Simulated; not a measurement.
Data:

End structure of H on the 1x1 (111) surface of fcc Au (the real clean face reconstructs), one in a 2x2 cell, started at the site 'hollow Au-Au-Au over Au at depth 2.4 Å':

```
CELL_PARAMETERS angstrom
      5.87918     0.00000     0.00000
     -2.93959     5.09152     0.00000
      0.00000     0.00000    26.50000
ATOMIC_POSITIONS crystal
  Au 0.16667 0.33333 0.36414
  Au 0.16667 0.83333 0.36414
  Au 0.66667 0.33333 0.36414
  Au 0.66667 0.83333 0.36414
  Au 0.33333 0.16667 0.45529
  Au 0.33333 0.66667 0.45529
  Au 0.83333 0.16667 0.45529
  Au 0.83333 0.66667 0.45529
  Au 0.99989 0.00011 0.54535
  Au 0.99989 0.49977 0.54535
  Au 0.50023 0.00011 0.54535
  Au 0.50000 0.50000 0.54377
  Au 0.15905 0.32953 0.63859
  Au 0.16667 0.83333 0.63583
  Au 0.67047 0.32953 0.63859
  Au 0.67047 0.84095 0.63859
  H  0.50000 0.50000 0.66693
```

Slab: 17 atoms, 7.2 Å thick at the start under the adsorbate (thin: gaps and levels are the slab's own); k 6x6x1, smearing 0.1 eV, dipole-corrected; 8 atoms held, the rest relaxed; start symmetry kept, larger cells not searched; no spin, no spin-orbit, no U, no dispersion correction. At the end it is bonded to 3 Au. In PBE this state lies 0.04 eV over the lowest of the starts that converged ('hollow Au-Au-Au over Au at depth 4.8 Å').

A negative adsorption energy means that the adsorbate is more stable on the surface than in its reference.

Task: Estimate the change of the work function that the program with PBE returns for this input.

Result: -0.037 eV

Task: What change of the step from the bottom to the top vacuum level, against the clean slab does PBE give?

Result: -0.073 eV

Task: What work function of the top face does PBE give?

Result: 5.09 eV

Task: What is the computed adsorption energy against ½ H2(g) (PBE)?

Result: 0.21 eV
